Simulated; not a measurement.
SnSe2: response to strain

Consider SnSe$_{2}$ in the CdI2 type structure (space group P-3m1, No. 164; a = 3.8403 Å, c = 6.0057 Å; layered, stacked along the Cartesian z axis). Axes: x lies along a and z along c of the hexagonal cell.

Strains are applied to the cell and any free atomic positions relax; under biaxial strain the out-of-plane vector relaxes too; under stress the whole cell relaxes.

Computed with PBE-D3(BJ) (PAW, scalar-relativistic without spin-orbit coupling).

### Question
Only one of these has no band gap. Which?
A. biaxial strain +3.73 %, plane normal [001], relaxed out of plane
B. uniaxial stress, 2 GPa compression along x
C. uniaxial stress, 0.5 GPa compression along x
D. tensor shear ε_xy = +1.12 %
E. isotropic strain +5.02 %

### Answer
A, biaxial strain +3.73 %, plane normal [001], relaxed out of plane. Computed: biaxial strain +3.73 %, plane normal [001], relaxed out of plane: zero; uniaxial stress, 2 GPa compression along x: 0.39 eV; uniaxial stress, 0.5 GPa compression along x: 0.38 eV; isotropic strain +5.02 %: 0.29 eV; tensor shear ε_xy = +1.12 %: 0.30 eV

The mesh was chosen for an insulator and is coarse for the gapless case. Beyond what the load breaks, stability against distortions was not tested. The final runs are not spin-polarised. A zero or small gap of SnSe2 under biaxial strain +3.73 %, plane normal [001], relaxed out of plane and SnSe2 under isotropic strain +5.02 % can be the functional's error rather than a property of the material.
